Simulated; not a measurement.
## Response to strain in Nb

The parent structure is Nb in the bcc (W type) structure (space group Im-3m, No. 229; a = 3.311 Å; relaxed with 0.1 eV smearing). Axes: x, y, z lie along the cube axes.

Strains are applied to the cell and any free atomic positions relax; under biaxial strain the out-of-plane vector relaxes too.

Level of theory: PBE, scalar-relativistic without spin-orbit coupling.

Notes on the quantities. energy relative to the base: free energy F; in-plane stress: mean in-plane stress (compression positive).

```csv
variant,out-of-plane strain,energy relative to the base,in-plane stress
base,–,0 meV/atom,–
"biaxial strain −3.00 %, plane normal [001], relaxed out of plane",(withheld),(withheld),(withheld)
"biaxial strain −2.50 %, plane normal [001], relaxed out of plane",+2.72 %,+18 meV/atom,+6.6 GPa
"biaxial strain −2.00 %, plane normal [001], relaxed out of plane",+2.17 %,+11 meV/atom,+5.2 GPa
"biaxial strain −1.00 %, plane normal [001], relaxed out of plane",+1.08 %,+2.7 meV/atom,+2.5 GPa
"biaxial strain −0.50 %, plane normal [001], relaxed out of plane",+0.54 %,+0.7 meV/atom,+1.2 GPa
"biaxial strain +0.50 %, plane normal [001], relaxed out of plane",-0.54 %,+0.6 meV/atom,-1.1 GPa
"biaxial strain +1.00 %, plane normal [001], relaxed out of plane",-1.10 %,+2.5 meV/atom,-2.2 GPa
"biaxial strain +2.50 %, plane normal [001], relaxed out of plane",-2.82 %,+15 meV/atom,-4.8 GPa
"biaxial strain +3.00 %, plane normal [001], relaxed out of plane",-3.38 %,+20 meV/atom,-5.7 GPa
```

### Question
What belongs in the blanks?

### Answer

- biaxial strain −3.00 %, plane normal [001], relaxed out of plane, out-of-plane strain: +3.28 %
- biaxial strain −3.00 %, plane normal [001], relaxed out of plane, energy relative to the base: +26 meV/atom
- biaxial strain −3.00 %, plane normal [001], relaxed out of plane, in-plane stress: +8.1 GPa

Stability against distortions was not tested. The final runs are not spin-polarised.
